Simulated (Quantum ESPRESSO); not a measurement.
**Convergence test for ZrSi (Cmcm, 4 atoms in the cell)**

```yaml
crystal:
  lattice:
    - [1.85716, 4.89305, 0.00000]
    - [-1.85716, 4.89305, 0.00000]
    - [0.00000, 0.00000, 3.69853]
  atoms:
    - { symbol: Zr, position: [0.64560, 0.64560, 0.75000] }
    - { symbol: Zr, position: [0.35440, 0.35440, 0.25000] }
    - { symbol: Si, position: [0.92240, 0.92240, 0.75000] }
    - { symbol: Si, position: [0.07760, 0.07760, 0.25000] }
```

Method of the run: LDA (PZ), GBRV 1.5 ultrasoft (LDA) pseudopotentials (plane waves; Quantum ESPRESSO 7.5).

The starting cell comes from a database of published, mostly measured structures (it also holds non-ambient and calculated ones), without a prior relaxation at this level. Its lattice was rescaled by a random factor within 2.5 % of one.

Held fixed: ecutwfc = 40 Ry; occupations = smearing; smearing = cold; degauss = 0.0036749 Ry; potentials = {Zr: zr_lda_v1.uspp.F.UPF, Si: si_lda_v1.uspp.F.UPF}; K_POINTS = automatic 7 7 6 0 0 0; conv_thr = 1e-10 Ry.

ΔF is the free energy per atom less that of the last row (640 Ry).

The series runs over ecutrho = 80 Ry; 120 Ry; 160 Ry; 200 Ry; 240 Ry; 320 Ry; 400 Ry; 480 Ry; 640 Ry.

Problem. From which setting on does the energy stay within 0.5 meV/atom of the last one?

Solution. From ecutrho = 120 Ry on; the one before it is off by 1.8 meV/atom.

```json
[
 {"ecutrho": "80 Ry", "ΔF (meV/atom)": "-1.77", "pressure (GPa)": "1.08", "largest force (eV/Å)": "0.155"},
 {"ecutrho": "120 Ry", "ΔF (meV/atom)": "-0.08", "pressure (GPa)": "0.97", "largest force (eV/Å)": "0.158"},
 {"ecutrho": "160 Ry", "ΔF (meV/atom)": "0.10", "pressure (GPa)": "0.97", "largest force (eV/Å)": "0.158"},
 {"ecutrho": "200 Ry", "ΔF (meV/atom)": "0.06", "pressure (GPa)": "0.97", "largest force (eV/Å)": "0.158"},
 {"ecutrho": "240 Ry", "ΔF (meV/atom)": "0.03", "pressure (GPa)": "0.97", "largest force (eV/Å)": "0.158"},
 {"ecutrho": "320 Ry", "ΔF (meV/atom)": "-0.02", "pressure (GPa)": "0.97", "largest force (eV/Å)": "0.158"},
 {"ecutrho": "400 Ry", "ΔF (meV/atom)": "-0.01", "pressure (GPa)": "0.97", "largest force (eV/Å)": "0.158"},
 {"ecutrho": "480 Ry", "ΔF (meV/atom)": "0.00", "pressure (GPa)": "0.97", "largest force (eV/Å)": "0.158"},
 {"ecutrho": "640 Ry", "ΔF (meV/atom)": "0.00", "pressure (GPa)": "0.97", "largest force (eV/Å)": "0.158"}
]
```
